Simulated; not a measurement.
**metastable polar orthorhombic ZrO2: the defect Lu on the Zr site**

These are PBE, PAW (plane waves to 420 eV) values and carry that method's errors. The supercell holds 96 host sites (2×2×2 repeats of a cell of 12 atoms), with a 2×2×2 shifted k-point sampling for the final energies. Site at the start: the Zr site. Charged cells carry a point-charge image correction with potential alignment at far atoms. Dielectric constants: PBE linear response of the host. These values are not converged in cell size to better than tenths of an eV.  Spin–orbit coupling is left out. Each state is the lowest found from its start.

Charges with a result: +1, 0, −1. Others weren't obtained, and one of them could lie lower, also by skipping a charge.

| charge | moment (μB) | point group | largest move off a lattice site (Å) | image correction with alignment (eV) |
|---|---|---|---|---|
| +1† | not spin-polarised | – | 0.12 | 0.06 |
| 0* | 1.0 | C1 | 0.12 | – |
| −1 | not spin-polarised | C1 | 0.12 | -0.01 |

* At this level the carrier isn't localised at the defect: at charge 0 holes occupy the valence band. PBE tends to spread holes in oxides too widely, so this doesn't rule out a deeper state with the hole localised on oxygen. No level is given for it.

† Not settled in this cell, so no level is given: charge +1: a level filled in part, carriers not clearly localised, level within 0.1 eV of a band edge or past it.

Point groups are those of the whole cell at tolerances of 0.03 and 0.1 Å ("near" where only the looser one holds); none is given for unsettled states.

Flagged in the runs: a host whose relaxation on this sampling wasn't shown to rest.

All states together cost about 5 core-hours (a rough figure).
